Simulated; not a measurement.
A set of related cells and their density of states at the Fermi level.

Cell A: Re (hcp, P6₃/mmc), 2 atoms in the cell; spin state with PBE: run without spin, k-point mesh 24×24×14 on the run's own vectors.
```
CELL_PARAMETERS angstrom
      2.77651     0.00000     0.00000
     -1.38826     2.40453     0.00000
      0.00000     0.00000     4.48064
ATOMIC_POSITIONS crystal
  Re 0.33333 0.66667 0.75000
  Re 0.66667 0.33333 0.25000
```

Cell B: Re (P-6m2), 8 atoms in the cell; this is a structure built by hand that this text hasn't matched to a measured one; spin state with PBE: run without spin, k-point mesh 24×24×4 on the run's own vectors.
```
CELL_PARAMETERS angstrom
      2.77710     0.00000     0.00000
     -1.38855     2.40504     0.00000
      0.00000     0.00000    17.91492
ATOMIC_POSITIONS crystal
  Re 0.00000 0.00000 0.62505
  Re 0.33333 0.66667 0.74975
  Re 0.00000 0.00000 0.87500
  Re 0.33333 0.66667 0.00000
  Re 0.00000 0.00000 0.12500
  Re 0.33333 0.66667 0.25025
  Re 0.00000 0.00000 0.37495
  Re 0.66667 0.33333 0.50000
```

Cell C: Re (P-6m2), 6 atoms in the cell; this is a structure built by hand that this text hasn't matched to a measured one; spin state with PBE: run without spin, k-point mesh 24×24×4 on the run's own vectors.
```
Re
1.0
    2.77722     0.00000     0.00000
   -1.38861     2.40514     0.00000
    0.00000     0.00000    13.43052
Re
6
Direct
  0.00000   0.00000   0.66668
  0.33333   0.66667   0.83322
  0.00000   0.00000   0.00000
  0.33333   0.66667   0.16678
  0.00000   0.00000   0.33332
  0.66667   0.33333   0.50000
```

Cell D: Re (double hcp, P6₃/mmc), 4 atoms in the cell; this is a hypothetical stacking built by hand, not rhenium's own hcp structure; spin state with PBE: run without spin, k-point mesh 24×24×8 on the run's own vectors.
```
CELL_PARAMETERS angstrom
      2.77774     0.00000     0.00000
     -1.38887     2.40559     0.00000
      0.00000     0.00000     8.94815
ATOMIC_POSITIONS crystal
  Re 0.00000 0.00000 0.00000
  Re 0.33333 0.66667 0.25000
  Re 0.00000 0.00000 0.50000
  Re 0.66667 0.33333 0.75000
```

All numbers come from an electronic-structure code, plane waves with PAW, the program's default PAW set, cutoff 420 eV, 500 eV for r2SCAN. The structures are at rest with PBE; other levels are single points on them. Neutral cells; Fermi-Dirac smearing of at most 0.10 eV in the solids, energies taken to zero width. The lattices are those relaxed with PBE, so at other levels the solids can be strained, which adds to the spread. No structure search was made; lower ones may exist. The runs are scalar-relativistic, without spin-orbit coupling. A dispersion term ran beside these levels; it doesn't touch the electrons. Both spins, broadened by a Gaussian of 0.2 eV on the run's mesh.

Question: Give the density of states at the Fermi level (states/eV per atom) at the level PBE, cell by cell.

Answer: 
```
system   PBE
------  ----
A       0.84
B       0.79
C       0.76
D       0.74
```

With PBE the value is lowest for D and highest for A.

Question: Does the picture change with the functional?

Answer: 
```json
[
 {"system": "A", "r2SCAN": "0.80"},
 {"system": "B", "r2SCAN": "0.75"},
 {"system": "C", "r2SCAN": "0.72"},
 {"system": "D", "r2SCAN": "0.70"}
]
```

With r2SCAN the value is lowest for D and highest for A.
